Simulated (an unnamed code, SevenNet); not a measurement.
## C axis length of AlB2-type NbB₂ at several levels of theory

No measured value is used here.

```
level (code)           value (Å)
---------------------  ---------
SevenNet-l3i5              3.338
LDA (unnamed code)               3.272
PBE (unnamed code)                   …
PBEsol (unnamed code)            3.287
PBE-D3(BJ) (unnamed code)        3.290
PBE-D4 (unnamed code)                …
rVV10 (unnamed code)                 …
r²SCAN-D4 (unnamed code)         3.304
r²SCAN+rVV10 (unnamed code)      3.314
```

Fill in the missing entries.


- PBE (unnamed code), value (Å): 3.325
- PBE-D4 (unnamed code), value (Å): 3.279
- rVV10 (unnamed code), value (Å): 3.355

The unnamed code's density-functional and Hartree–Fock values are scalar-relativistic unless marked +SOC, with PAW data made under PBE.

Machine-learned potentials (SevenNet-l3i5) are trained on DFT data: a solid inside that data is no test of them.
